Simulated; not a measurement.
## (Al,Ga)2O3 alloys, corundum start, 30-atom cells

Cells and atoms relaxed. Order is of the mixed sites (0 random, negative unlike neighbours favoured); cells of high symmetry are ordered arrangements. Enthalpies are against end members in the corundum type. Ga2O3 need not be stable in the corundum type, so that mixing against the stable forms can cost more.

All values below come from PBE (plane waves to 420 eV, PAW). Spin–orbit coupling is left out; PBE gaps are too small against experiment.

```csv
site fractions,space group,order in the first shell,volume (Å³/atom),mixing enthalpy (meV a site of the first mixed sublattice),PBE gap (eV)
"(1) Al 0.333, Ga 0.667",P3,+0.06,9.62,30,3.21
"(2) Al 0.417, Ga 0.583",P3,-0.03,9.51,30,3.43
"(3) Al 0.417, Ga 0.583",P3,+0.66,9.51,29,3.40
"(4) Al 0.417, Ga 0.583",P3,-0.71,9.49,18,3.46
"(5) Al 0.417, Ga 0.583",P3,-0.03,9.51,30,3.46
"(6) Al 0.500, Ga 0.500",P3,0.00,9.40,26,(withheld)
"(7) Al 0.583, Ga 0.417",P3,-0.03,9.30,31,3.93
"(8) Al 0.667, Ga 0.333",P3,+0.06,9.19,31,4.18
"(9) Al 0.833, Ga 0.167",P321,-0.20,8.97,17,4.91
"(10) Al 0.833, Ga 0.167",P-3,+0.70,8.97,14,4.84
"(11) Al 0.833, Ga 0.167",P321,+0.10,8.97,15,4.85
"(12) Al 0.917, Ga 0.083",P3,-0.09,8.87,9,5.26
"(13) Al 0.917, Ga 0.083",P3,-0.09,8.87,9,5.26
"(14) Al 0.917, Ga 0.083",P3,-0.09,8.87,9,5.26
```

**Question.** What belongs in the gaps?

**Answer.** 
- (6) Al 0.500, Ga 0.500, PBE gap (eV): 3.79
